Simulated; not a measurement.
## PbS (model structure, started from the CdTe type, Fm-3m, No. 225, 6 atoms in the cell): band gap by level of theory

No measured value is used here.

```tsv
level (code)	value (eV)	cell (Å³/atom)
LDA	0.06	24.98
PBE	0.49	27.12
PBEsol	0.19	25.71
PBE-D3(BJ)	0.36	26.12
r²SCAN	0.69	26.66
r²SCAN+rVV10	0.59	26.22
```

Computed values are for a static lattice. Levels without +SOC have no spin–orbit coupling; where heavier elements are present it shifts gaps, mostly down, and can invert bands.  Each level is taken at its own relaxed cell. Cutoffs differ between the levels. The program's density-functional and Hartree–Fock values are scalar-relativistic unless marked +SOC, with PAW data made under PBE.

A model structure was made by putting elements into a prototype or built by hand; here it ended with the formula and space group of a phase in our tables.

The program is an electronic-structure code.
